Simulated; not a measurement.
Starting structure for the (100) surface of rock-salt TaC, Ru on all Ta sites of the second plane (bottom of the slab: a bare face, its two planes held).

```
CELL_PARAMETERS angstrom
      3.16473     0.00000     0.00000
      0.00000     3.16473     0.00000
      0.00000     0.00000    27.00000
ATOMIC_POSITIONS crystal
  C  0.00000 0.00000 0.29813
  Ta 0.50000 0.50000 0.29813
  C  0.50000 0.50000 0.38101
  Ta 0.00000 0.00000 0.38101
  C  0.00000 0.00000 0.46389
  Ta 0.50000 0.50000 0.46389
  C  0.50000 0.50000 0.54677
  Ta 0.00000 0.00000 0.54677
  C  0.00000 0.00000 0.62432
  Ru 0.50000 0.50000 0.62432
  C  0.50000 0.50000 0.70187
  Ta 0.00000 0.00000 0.70187
```

Calculation: PBE (plane waves to 420 eV, PAW).

Model: 12-atom slab, 10.9 Å thick at the start, 12x12x1 mesh, Fermi-Dirac 0.1 eV, dipole correction, 4 atoms held, the rest relaxed; symmetry of the start imposed; no spin, no spin-orbit, no U. Held atoms (counted from 1): 1, 2, 3, 4.

Q: Which atoms move most when this structure relaxes, how far, and what energy is gained?

A: the energy falls by 0.39 eV. In PBE it is, or lies within 0.01 eV a 1x1 cell of, the lowest of the 2 structures of its composition computed so far; larger cells were not tried. Moves over a fifth of the largest (Å, atoms counted from 1):

```tsv
atom	Δx	Δy	Δz
C11	0.00	0.00	0.22
C9	0.00	0.00	0.15
Ta8	0.00	0.00	0.06
C7	0.00	0.00	-0.05
```

Path of the relaxation:

| step | E − E_final (eV) | largest force component (eV/Å) |
|---|---|---|
| 1 | 0.389 | 2.405 |
| 2 | 0.069 | 0.917 |
| 3 | 0.009 | 0.233 |
| 4 | 0.001 | 0.106 |
| 5 | 0.000 | 0.034 |
| 6 | 0.000 | 0.003 |
